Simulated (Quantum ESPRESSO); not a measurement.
Input and output of a self-consistent single point for CoO (Fm-3m, 4 atoms in the cell) (Quantum ESPRESSO).

Method: PBE, PSlibrary PAW (PBE) pseudopotentials (plane waves; Quantum ESPRESSO).

The change in words: lattice scaled by 0.98. Reference geometry:
```yaml
crystal:
  lattice:
    - [4.22209, 2.11104, 2.11104]
    - [2.11104, 4.22209, 2.11104]
    - [2.11104, 2.11104, 4.22209]
  atoms:
    - { symbol: Co, position: [0.00000, 0.00000, 0.00000], spin: 3.0 }
    - { symbol: Co, position: [0.50000, 0.50000, 0.50000], spin: -3.0 }
    - { symbol: O, position: [0.25000, 0.25000, 0.25000] }
    - { symbol: O, position: [0.75000, 0.75000, 0.75000] }
```
(The spins are starting values, not results.)

Reference input (self-consistent single point, DFT, PBE, plane waves, PSlibrary PAW (PBE) pseudopotentials): ecutwfc = 55 Ry; ecutrho = 330 Ry; occupations = smearing; smearing = fd; degauss = 0.0036749 Ry; nspin = 2; K_POINTS = automatic 9 9 9 0 0 0; conv_thr = 1e-10 Ry; mixing_beta = 0.3. This run's input differs from it in these lines:

```diff
@@ -31,5 +31,5 @@
 Co1   0.000000000    0.000000000    0.000000000
-Co2   4.222086000    4.222086000    4.222086000
-O     2.111043000    2.111043000    2.111043000
-O     6.333129000    6.333129000    6.333129000
+Co2   4.137644000    4.137644000    4.137644000
+O     2.068822000    2.068822000    2.068822000
+O     6.206466000    6.206466000    6.206466000
 K_POINTS {automatic}
@@ -37,5 +37,5 @@
 CELL_PARAMETERS {bohr}
-   7.978586215     3.989293107     3.989293107
-   3.989293107     7.978586215     3.989293107
-   3.989293107     3.989293107     7.978586215
+   7.819013961     3.909506981     3.909506981
+   3.909506981     7.819013961     3.909506981
+   3.909506981     3.909506981     7.819013961
```

The program printed (abridged):

```
     Self-consistent Calculation

     iteration #  1     ecut=    55.00 Ry     beta= 0.30

     total energy              =    -407.22363788 Ry
     estimated scf accuracy    <       0.40979014 Ry

     total magnetization       =    -0.02 Bohr mag/cell
     absolute magnetization    =     5.08 Bohr mag/cell

     iteration #  2     ecut=    55.00 Ry     beta= 0.30

     total energy              =    -407.28835622 Ry
     estimated scf accuracy    <       0.08464617 Ry

     total magnetization       =     0.28 Bohr mag/cell
     absolute magnetization    =     4.69 Bohr mag/cell

     iteration #  3     ecut=    55.00 Ry     beta= 0.30

   [... lines left out ...]

     iteration # 18     ecut=    55.00 Ry     beta= 0.30

     total energy              =    -407.32539363 Ry
     estimated scf accuracy    <          1.8E-09 Ry

     total magnetization       =    -0.00 Bohr mag/cell
     absolute magnetization    =     5.03 Bohr mag/cell

     iteration # 19     ecut=    55.00 Ry     beta= 0.30

     Magnetic moment per site  (integrated on atomic sphere of radius R)
     atom   1 (R=0.168)  charge=  6.6225  magn=  2.3229
     atom   2 (R=0.168)  charge=  6.6225  magn= -2.3229
     atom   3 (R=0.168)  charge=  5.6866  magn=  0.0000
     atom   4 (R=0.168)  charge=  5.6866  magn=  0.0000
     End of self-consistent calculation

     Number of k-points >= 100: set verbosity='high' to print the bands.

     the Fermi energy is    12.8111 ev

!    total energy              =    -407.32539363 Ry
     estimated scf accuracy    <          8.6E-11 Ry
     smearing contrib. (-TS)   =      -0.00402953 Ry
     internal energy E=F+TS    =    -407.32136411 Ry

     total magnetization       =    -0.00 Bohr mag/cell
     absolute magnetization    =     5.03 Bohr mag/cell

     convergence has been achieved in  19 iterations

     Forces acting on atoms (cartesian axes, Ry/au):

     atom    1 type  1   force =    -0.00000000   -0.00000000    0.00000000
     atom    2 type  2   force =    -0.00000000   -0.00000000    0.00000000
     atom    3 type  3   force =     0.00000133    0.00000133    0.00000133
   [... lines left out ...]
     Total force =     0.000003     Total SCF correction =     0.000009
   [... lines left out ...]
     SCF correction compared to forces is large: reduce conv_thr to get better values

          total   stress  (Ry/bohr**3)                   (kbar)     P=      136.31
   0.00092664   0.00031921   0.00031921          136.31       46.96       46.96
   0.00031921   0.00092664   0.00031921           46.96      136.31       46.96
   0.00031921   0.00031921   0.00092664           46.96       46.96      136.31

   JOB DONE.
```

The run converged in 19 iterations. Against the reference run the free energy goes up by 24.4 meV/atom and the pressure goes from 0.27 to 13.63 GPa. The off-diagonal stresses in the log (46.96 kbar) shouldn't be relied on: the shear stress has a known fault with these PAW runs.

The starting cell has typed, rounded lattice constants, without a prior relaxation at this level. Its lattice was rescaled by a random factor within 2.5 % of one. For this run, on top of that: lattice scaled by 0.98. The magnetic order is the one reached from the typed start; others were not searched systematically. With a pressure of about 14 GPa the cell is away from its equilibrium volume at this level.

Cost on one core of a shared machine: roughly 5 min.
